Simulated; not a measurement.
Start of a relaxation of arsenene on arsenene on arsenene (facing As atop As, which symmetry holds and which is mostly a maximum against sliding; arsenene a predicted or substrate-bound sheet, here free):

```yaml
crystal:
  lattice:
    - [3.57185, 0.00000, 0.00000]
    - [-1.78592, 3.09331, 0.00000]
    - [0.00000, 0.00000, 28.90000]
  atoms:
    - { symbol: As, position: [0.33333, 0.66667, 0.31142] }
    - { symbol: As, position: [0.66666, 0.33333, 0.35986] }
    - { symbol: As, position: [0.66666, 0.33333, 0.47578] }
    - { symbol: As, position: [0.33333, 0.66667, 0.52422] }
    - { symbol: As, position: [0.33333, 0.66667, 0.64014] }
    - { symbol: As, position: [0.66666, 0.33333, 0.68858] }
```

All values below come from PBE+D3(BJ) (plane waves to 420 eV, PAW). No spin–orbit coupling. Its k-point mesh 9×9×1, Fermi–Dirac width 0.01 eV. A dipole correction is on.

Held fixed: the whole cell; free forces relaxed under 0.012 eV/Å.

Q: What does it relax into, and how much energy is released?

A: The energy falls by 0.104 eV, and the end has space group P-3m1, which the start had and the run cannot lower; the largest move of an atom within the cell is 0.462 Å (As2).

```yaml
crystal:
  lattice:
    - [3.57185, 0.00000, 0.00000]
    - [-1.78592, 3.09331, 0.00000]
    - [0.00000, 0.00000, 28.90000]
  atoms:
    - { symbol: As, position: [0.33333, 0.66667, 0.29551] }
    - { symbol: As, position: [0.66667, 0.33333, 0.34387] }
    - { symbol: As, position: [0.66667, 0.33333, 0.47583] }
    - { symbol: As, position: [0.33333, 0.66667, 0.52418] }
    - { symbol: As, position: [0.33333, 0.66667, 0.65613] }
    - { symbol: As, position: [0.66667, 0.33333, 0.70449] }
```
